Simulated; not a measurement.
# AgI (Fm-3m, No. 225, 2 atoms in the cell; start mp-22919; a measured phase of this formula has another space group)

The numbers are results of PBEsol (PAW), not measurements.

Settings: plane-wave cutoff 520 eV, 10×10×10 k mesh, Fermi–Dirac smearing 0.01 eV, no spin polarisation, scalar-relativistic PAW data made under PBE.

Cell (relaxed with PBEsol):

```
CELL_PARAMETERS angstrom
      0.00000     2.99262     2.99262
      2.99262     0.00000     2.99262
      2.99262     2.99262     0.00000
ATOMIC_POSITIONS crystal
  Ag 0.00000 0.00000 0.00000
  I  0.50000 0.50000 0.50000
```

```yaml
band_gap: 0.38 eV
smallest_direct_gap_on_the_k_points_sampled: 2.48 eV
```

Spin–orbit coupling is not included; with these elements it can move the gap by several tenths of an eV or more.

The result took around 10 core-seconds (rough).

A start named mp-… is a Materials Project structure, which need not be a measured phase.
